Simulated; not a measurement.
**CuNi3N, element substitutions**

Take CuNi$_{3}$N in the anti-perovskite structure (space group Pm-3m, No. 221; a = 3.6843 Å; non-magnetic; a cell from a computed database, its experimental status unchecked) as the base.

Each row replaces one element on all its sites; cell and atoms are relaxed.

The values are results of PBEsol (PAW; 420 eV plane waves; spin-orbit coupling left out), not measurements.

| case | shortest interatomic distance | density |
|---|---|---|
| base | 3.481 bohr | 8.42 g/cm³ |
| Ni → P | 3.770 bohr | 4.45 g/cm³ |
| N → As | 3.994 bohr | 6.92 g/cm³ |
| N → P | 3.833 bohr | 6.73 g/cm³ |

No phonon test of stability was made. As relaxed here, CuP3N, CuNi3As and CuNi3P are hypothetical phases, not in the database extracts checked. Seeded moments were not kept for the base, N → As and N → P. The final runs are not spin-polarised. An odd electron count without spin: CuP3N. CuP3N has a high density of states at the Fermi level and may be magnetic at this level.
